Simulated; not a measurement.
Take CuI in the zinc blende structure (space group F-43m, No. 216; a = 6.0209 Å) as the base.

One thing is altered: a fraction x = 0.5 of the I sites is given to Cl, ordered in a cell of 4 atoms (starting symmetry R3m) and fully relaxed.

The other end (x = 1) is CuCl in the zinc blende structure (space group F-43m, No. 216): 19.22 Å³/atom, gap 0.96 eV, both with r2SCAN, which puts this gap far below the measured one.

Levels (PAW, earlier PAW set): r2SCAN (500 eV, no spin-orbit coupling); HSE06+SOC (420 eV, spin-orbit coupling included).

The geometry is relaxed with r2SCAN.

| Property | Result |
|---|---|
| r2SCAN valence-band top at Γ | 0.00, 0.00, -0.28 eV |
| r2SCAN band gap | 0.89 eV |

With HSE06+SOC at the same geometry, the valence-band top at Γ (three highest Kramers pairs, from the VBM) goes from 0.00, 0.00, -0.28 eV to 0.00, -0.33, -0.71 eV; the band gap grows by 0.88 eV to 1.77 eV.

Single points use the geometry relaxed with r2SCAN. Differences between runs with and without spin-orbit coupling are approximate. Each cell is one ordered arrangement of few atoms, which overstates ordering effects compared with a random alloy. Spin-orbit coupling, missing from the scalar runs, can matter with I. No phonon test of stability was made. No Hubbard U is applied. The runs without spin-orbit coupling are not spin-polarised.
